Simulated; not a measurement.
Zinc-blende ZnO (metastable phase), treated with PBE0-D3(BJ) (plane waves, PAW).

Run with plane-wave cutoff 460 eV, 8×8×8 k mesh, Fermi–Dirac smearing 0.01 eV, scalar-relativistic PAW data made under PBE.

Pressure at four volumes; x = ln(V/11.647 Å³). One pressure is withheld.

```tsv
V (Å³/atom)	x	P (GPa)
11.065	-0.0513	?
11.356	-0.0253	4.26
11.647	0.0000	0.13
12.230	0.0488	-6.65
```

Task: Pass a parabola P(x) through the three rows shown, estimate the bulk modulus and its pressure derivative near zero pressure, and predict the withheld pressure.

Result: Slopes between the rows: (0.13 − (4.26))/(0.0000 − (-0.0253)) = -163.24 and (-6.65 − (0.13))/(0.0488 − (0.0000)) = -138.93 GPa. Their difference over the span 0.0741 is c = 24.31/0.0741 = 328.1 GPa, so P(x) = 4.26 + (-163.24)(x − (-0.0253)) + 328.1 (x − (-0.0253))(x − (0.0000)). At the middle row B = −dP/dx = −[-163.24 + 328.1 × 0.0253] = 154.9 GPa, and B′ = dB/dP = 2c/B = 4.2. At x = -0.0513 the parabola gives 8.94 GPa; the run gives 8.99 GPa. The Birch–Murnaghan fit to the energies at all volumes has B0 = 154 GPa and B′ = 4.3.

Note: the relaxation could not lower the start's symmetry, so the cell can be a saddle point above a distorted one.
